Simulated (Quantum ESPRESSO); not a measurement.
Worked example: self-consistent single point of CdS (P6_3mc, 12 atoms in the cell) in Quantum ESPRESSO.

Method: PBE, GBRV 1.5 ultrasoft (PBE) pseudopotentials (plane waves; Quantum ESPRESSO 7.5).

```
CdS
1.0
    4.12599     0.00000     0.00000
   -2.06299     3.57321     0.00000
    0.00000     0.00000    20.24604
Cd S
6 6
Direct
  0.00000   0.00000   0.00000
  0.00000   0.00000   0.50000
  0.66667   0.33333   0.83325
  0.33333   0.66667   0.33325
  0.66667   0.33333   0.16650
  0.33333   0.66667   0.66650
  0.00000   0.00000   0.87460
  0.00000   0.00000   0.37460
  0.66667   0.33333   0.70785
  0.33333   0.66667   0.20785
  0.66667   0.33333   0.04150
  0.33333   0.66667   0.54150
```

Reference input (self-consistent single point, DFT, PBE, plane waves, GBRV 1.5 ultrasoft (PBE) pseudopotentials): ecutwfc = 40 Ry; ecutrho = 200 Ry; occupations = smearing; smearing = methfessel-paxton; degauss = 0.019992 Ry; potentials = {Cd: cd_pbe_v1.uspp.F.UPF, S: s_pbe_v1.4.uspp.F.UPF}; K_POINTS = automatic 4 4 1 0 0 0; conv_thr = 1e-10 Ry. This run's input differs from it in these lines:

```diff
@@ -37,4 +37,3 @@
 S     0.3333333333    0.6666666667    0.5415000000
-K_POINTS automatic
-4 4 1  0 0 0
+K_POINTS gamma
 CELL_PARAMETERS angstrom
```

Output, abridged:

```
     Self-consistent Calculation

     iteration #  1     ecut=    40.00 Ry     beta= 0.70

     negative rho (up, down):  1.272E-01 0.000E+00

     total energy              =    -830.66016681 Ry
     estimated scf accuracy    <       1.56084041 Ry

     iteration #  2     ecut=    40.00 Ry     beta= 0.70

     negative rho (up, down):  1.317E-01 0.000E+00

     total energy              =    -831.15282961 Ry
     estimated scf accuracy    <       0.66191936 Ry

     iteration #  3     ecut=    40.00 Ry     beta= 0.70

     negative rho (up, down):  1.317E-01 0.000E+00

     total energy              =    -831.20378292 Ry
     estimated scf accuracy    <       0.64686949 Ry

   [... 18 blocks of this kind left out ...]

     iteration # 22     ecut=    40.00 Ry     beta= 0.70

     negative rho (up, down):  1.330E-01 0.000E+00

     total energy              =    -831.30177401 Ry
     estimated scf accuracy    <          4.8E-10 Ry

     iteration # 23     ecut=    40.00 Ry     beta= 0.70

     negative rho (up, down):  1.330E-01 0.000E+00
     End of self-consistent calculation

     the Fermi energy is     6.6349 ev

!    total energy              =    -831.30177401 Ry
     estimated scf accuracy    <          8.3E-11 Ry
     smearing contrib. (-TS)   =       0.01169525 Ry
     internal energy E=F+TS    =    -831.31346926 Ry

     convergence has been achieved in  23 iterations

     negative rho (up, down):  1.330E-01 0.000E+00

     Forces acting on atoms (cartesian axes, Ry/au):

     atom    1 type  1   force =    -0.00000000    0.00000000   -0.10360379
     atom    2 type  1   force =     0.00000000    0.00000000   -0.10360379
     atom    3 type  1   force =     0.00000000   -0.00000000   -0.10237930
     atom    4 type  1   force =     0.00000000    0.00000000   -0.10237930
     atom    5 type  1   force =     0.00000000    0.00000000   -0.10157067
   [... lines left out ...]
     Total force =     0.355183     Total SCF correction =     0.000041
   [... lines left out ...]

     negative rho (up, down):  1.330E-01 0.000E+00
          total   stress  (Ry/bohr**3)                   (kbar)     P=      218.72
   0.00186657  -0.00000000  -0.00000000          274.58       -0.00       -0.00
  -0.00000000   0.00186657  -0.00000000           -0.00      274.58       -0.00
  -0.00000000  -0.00000000   0.00072739           -0.00       -0.00      107.00

   JOB DONE.
```

The run converged in 23 iterations. Against the reference run the free energy goes up by 2.47 eV/atom, the pressure goes from 2.87 to 21.87 GPa and the largest force goes from 0.070 to 2.694 eV/Å.

The starting cell was generated: these elements placed on a structure prototype, without a prior relaxation; it need not be a known phase or ordering of this composition. Its lattice was rescaled by a random factor within 2.5 % of one. The pressure of about 22 GPa and the forces above 1 eV/Å come mostly from sampling this cell, short in two directions, at Γ alone, and say little about its volume or geometry: the 4×4×1 mesh gives 2.87 GPa and at most 0.070 eV/Å for the same structure. A gap is left out here, as mesh or smearing make it unsure.

Cost on one core of a shared machine: roughly 50 s.
